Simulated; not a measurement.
```yaml
crystal:
  lattice:
    - [3.09191, 0.00000, 0.00000]
    - [-1.54595, 2.67767, 0.00000]
    - [0.00000, 0.00000, 20.26070]
  atoms:
    - { symbol: Si, position: [0.33333, 0.66667, 0.00303] }
    - { symbol: C, position: [0.33333, 0.66667, 0.09157] }
    - { symbol: Si, position: [0.66667, 0.33333, 0.12873] }
    - { symbol: C, position: [0.66667, 0.33333, 0.21648] }
    - { symbol: Al, position: [0.33333, 0.66667, 0.25171] }
    - { symbol: N, position: [0.33333, 0.66667, 0.34827] }
    - { symbol: Al, position: [0.66667, 0.33333, 0.37556] }
    - { symbol: N, position: [0.66667, 0.33333, 0.47195] }
    - { symbol: Al, position: [0.33333, 0.66667, 0.49929] }
    - { symbol: N, position: [0.33333, 0.66667, 0.59568] }
    - { symbol: Al, position: [0.66667, 0.33333, 0.62302] }
    - { symbol: N, position: [0.66667, 0.33333, 0.71941] }
    - { symbol: Al, position: [0.33333, 0.66667, 0.74675] }
    - { symbol: N, position: [0.33333, 0.66667, 0.84324] }
    - { symbol: Al, position: [0.66667, 0.33333, 0.87049] }
    - { symbol: N, position: [0.66667, 0.33333, 0.96814] }
```

Method: PBE (plane waves to 420 eV, PAW). Scalar-relativistic, without spin–orbit coupling; PBE gaps are too small against experiment. Its k-point mesh 9×9×1, Fermi–Dirac width 0.01 eV.

Question: This cell holds two materials in layers. Name them, and give its gap.

Answer: A (0001) superlattice of 2 layers of SiC and 6 of AlN (both in the wurtzite type), in-plane lattice that of SiC; the cell holds Si2C2Al6N6 (SiC held in this type, which need not be the stable form). The interfaces are ideal and abrupt, one with Al–C bonds and the other with Si–N bonds. Such polar interfaces set up fields that can close the gap; mixing of atoms across them, left out here, can weaken these fields.
```
Item                                                                                                  Value
----------------------------------------------------------------------  -----------------------------------
strain of bulk AlN held on this lattice, in plane and along the normal                -1.22 %, then +0.65 %
PBE gap of the superlattice over the mesh and listed points off it      closed, bands overlapping by 1.0 eV
```
